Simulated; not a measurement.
## BF3 adsorbed on different surfaces

Method: PBE-D3(BJ) (plane waves to 420 eV, PAW). Energies are static, against the free molecule and the relaxed surface, one molecule a surface cell, each from one prepared geometry; negative means bound. Cells are small and meshes coarse, so shifts of a tenth of an eV are possible. Spin was allowed only where an open shell was expected (on metallic slabs mostly not); no spin-orbit coupling or Hubbard U.

```
surface                                            adsorption energy (eV)  of which D3 dispersion (eV)
-------------------------------------------------  ----------------------  ---------------------------
beta-cristobalite SiO2(100) with geminal silanols                   -0.75                        -0.20
Si(111):H with two OH                                               -0.54                        -0.26
beta-cristobalite SiO2(111) with single silanols                    -0.63                        -0.21
alpha-Al2O3(0001), fully hydroxylated                               -0.57                        -0.29
```

### Question
By what factor does the residence time at 473 K on the strongest binder exceed that on the weakest, for equal prefactors?

### Answer
Residence times go as exp(-E_ads / kT) with kT = 0.0408 eV, so the ratio is exp((0.75 - 0.54) / 0.0408) = about 10^2.2, for beta-cristobalite SiO2(100) with geminal silanols over Si(111):H with two OH.

The cristobalite slab is an idealised model of a hydroxylated silica surface, not a relaxed bulk phase.
